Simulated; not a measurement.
Band offsets of AlAs less Ge at a (110) junction, both in the zinc blende type on the lattice of GaAs, plain interfaces, from a 7/7 superlattice relaxed at PBE. Every level ran on that geometry; hybrids on coarser meshes.

Values marked by level come from PBE (plane waves to 420 eV, PAW); HSE06 (plane waves to 420 eV, PAW); HSE06 with spin-orbit coupling (plane waves to 420 eV, PAW). Geometries and values that name no level are of the first. Values not marked SOC have no spin–orbit coupling; PBE gaps are too small against experiment. Its k-point mesh 8×6×1, Fermi–Dirac width 0.01 eV. HSE06 ran on meshes of its own (5×4×5, 4×3×1, 4×3×4); its edges and gaps are taken over the mesh and over extra points off it, mostly where PBE has its edges.

```tsv
level	valence offset (eV)	conduction offset (eV)	alignment
HSE06	-1.18	+0.64	–
HSE06+SOC	-1.18	+0.62	type I
```

**Question.** Why is there no PBE row?

**Answer.** PBE closes the gap, or all but closes it, in a layer or in the superlattice, so band counts don't tell its edges and its line-up can't be trusted.
